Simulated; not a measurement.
# diamond-structure Ge (Fd-3m) under biaxial stress in the (111) plane

Cell and atoms are relaxed with PBEsol to each stress (compression positive); bands and masses by r2SCAN with spin-orbit coupling, rigid bands (plane waves, PAW). Strains are changes of length against the unloaded cell.

```
CELL_PARAMETERS angstrom
      0.00000     2.83809     2.83809
      2.83809     0.00000     2.83809
      2.83809     2.83809     0.00000
ATOMIC_POSITIONS crystal
  Ge 0.00000 0.00000 0.00000
  Ge 0.25000 0.25000 0.25000
```

```csv
stress (GPa),strain [111] (%),strain [1−10] (%),gap (eV),mean mₑ*
-2.80,-0.97,2.05,closed,-
0,0,0,0.258,-
1.40,0.36,-0.86,0.297,0.123
2.80,0.67,-1.65,0.255,0.125
4.20,0.97,-2.37,0.208,0.126
```

[111] is the normal of the loaded plane; [11−2] strains as [1−10]. Masses are conductivity masses at 300 K in electron masses, harmonic means over x, y and z. Closed means a gap under a few hundredths of an eV. r2SCAN gives Ge too small a gap, so it closes at a smaller tension than in the real crystal. It also puts the unloaded crystal's conduction-band minimum at Γ, where real Ge has it at L. From 0 to 1.40 GPa the minimum moves from Γ to L, so the gap's rise over this step shouldn't be carried over to real Ge.

**Question.** From the two loads next to zero, find the biaxial modulus and the ratio of out-of-plane to in-plane strain.

**Answer.** Between -2.80 and 1.40 GPa the strain along [1−10] changes by -2.91 % and that along [111] by 1.33 %. The modulus is 4.20/0.0291 = 144 GPa and the ratio of the strains -0.46 (PBEsol, atoms relaxed). Both are means over this uneven range, not values at zero load: the crystal is softer in tension than in compression, as the strains at -2.80 and 2.80 GPa show.

Masses are those of dilute carriers in rigid bands with one relaxation time, without polarons. Third decimals of gaps are kept for the arithmetic. Every relaxation keeps the diamond-structure phase (space group R-3m under this load), so a transition, a distortion that breaks the symmetry or fracture can't show.
